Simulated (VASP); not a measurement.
## CsBr: energy against strain

CsBr (CsCl type, Pm-3m, 42.200 Å³/atom and stress up to 0.06 GPa in the relaxed cell, cube axes along x, y and z) under an equal strain ε along x and y, with z held. PBE in VASP (plane waves, PAW), 480 eV, 8×8×8 Γ-centred mesh, Gaussian smearing 0.05 eV; ions are relaxed, or left where forces stay under 0.02 eV/Å, within the symmetry of each cell. Against the start cell, which lies near the measured one, the relaxed cell differs by 6.9 % in volume; the values below rest on it.

Here s stands for strain and y for E less E0.

```
strain (%)  E less E0 (meV/atom)
----------  --------------------
-1.50                       2.56
-1.00                       1.25
-0.50                       0.41
0.00                        0.00
0.50                        0.02
1.00                        0.46
1.50                        1.28
3.00                           ?
```

**Question.** Fit y against s with a parabola, and predict the withheld value at s = 3.00.

**Answer.** Least squares gives y = 0.001 - 0.4150·s + 0.8529·s². Residuals (row less fit): 0.017, -0.019, -0.012, -0.001, 0.013, 0.021, -0.018; standard error 0.021 (degrees of freedom: 4). Twice the quadratic coefficient over the volume, 2 × 0.8529 meV × 10⁴ × 0.1602 / 42.200 Å³, is the elastic constants 2(C11 + C12) = 64.8 ± 0.7 GPa (± standard error of the fit, which holds the terms cut off). At the withheld row, y = 0.001 - 0.4150 × 3.0 + 0.8529 × 3.0² = 6.432 meV/atom. The calculation gives 5.99 meV/atom, 0.442 meV/atom below the prediction (7.4 % of the range of y in the table). The row lies outside the fitted rows, so this is an extrapolation. From the scatter of the fitted rows alone, a prediction at this place has a standard error of 0.080 meV/atom, so the miss is 5.5 times that.

A polynomial of degree 3 through the 12 other runs of the series gives 5.98 there, so most of the miss is curvature that the fit leaves out. Rows are the converged runs of the series near zero and its far end, less any whose ions stayed unrelaxed beside relaxed ones; series whose fitted rows scatter by over a few per cent of the range, as at a crossing or softening among them, aren't shown in this form. Most that stay on the fit to the last digits aren't either.
